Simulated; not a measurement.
```
CELL_PARAMETERS angstrom
      4.21475     0.00000     0.00000
      0.00000     4.21475     0.00000
      0.00000     0.00000    60.94880
ATOMIC_POSITIONS crystal
  Al 0.00000 0.00000 0.00195
  As 0.50000 0.00000 0.02457
  Al 0.50000 0.50000 0.04716
  As 0.00000 0.50000 0.06974
  Al 0.00000 0.00000 0.09231
  As 0.50000 0.00000 0.11488
  Al 0.50000 0.50000 0.13745
  As 0.00000 0.50000 0.16002
  Al 0.00000 0.00000 0.18259
  As 0.50000 0.00000 0.20517
  Al 0.50000 0.50000 0.22775
  As 0.00000 0.50000 0.25034
  Al 0.00000 0.00000 0.27296
  As 0.50000 0.00000 0.29516
  In 0.50000 0.50000 0.32173
  As 0.00000 0.50000 0.34804
  In 0.00000 0.00000 0.37435
  As 0.50000 0.00000 0.40070
  In 0.50000 0.50000 0.42701
  As 0.00000 0.50000 0.45335
  In 0.00000 0.00000 0.47966
  As 0.50000 0.00000 0.50598
  In 0.50000 0.50000 0.53227
  As 0.00000 0.50000 0.55858
  In 0.00000 0.00000 0.58487
  As 0.50000 0.00000 0.61116
  In 0.50000 0.50000 0.63745
  As 0.00000 0.50000 0.66374
  In 0.00000 0.00000 0.69004
  As 0.50000 0.00000 0.71633
  In 0.50000 0.50000 0.74264
  As 0.00000 0.50000 0.76893
  In 0.00000 0.00000 0.79525
  As 0.50000 0.00000 0.82156
  In 0.50000 0.50000 0.84790
  As 0.00000 0.50000 0.87421
  In 0.00000 0.00000 0.90056
  As 0.50000 0.00000 0.92687
  In 0.50000 0.50000 0.95318
  As 0.00000 0.50000 0.97975
```

Method: PBE (plane waves to 420 eV, PAW). Scalar-relativistic, without spin–orbit coupling; PBE gaps are too small against experiment. Its k-point mesh 7×7×1, Fermi–Dirac width 0.01 eV.

### Question
This cell holds two materials in layers. Name them, and give its gap.

### Answer
A (001) superlattice of 7 double layers of AlAs and 13 of InAs (both in the zinc blende type), in-plane lattice that of InP; the cell holds Al7As20In13.
The strain of bulk AlAs held on this lattice, in plane and along the normal is +4.05 %, then -4.01 %, the strain of bulk InAs held on this lattice, in plane and along the normal is -3.66 %, then +3.74 % and the PBE gap of the superlattice over the mesh and listed points off it comes out as under 0.05 eV, a closing that PBE's small gaps can cause.
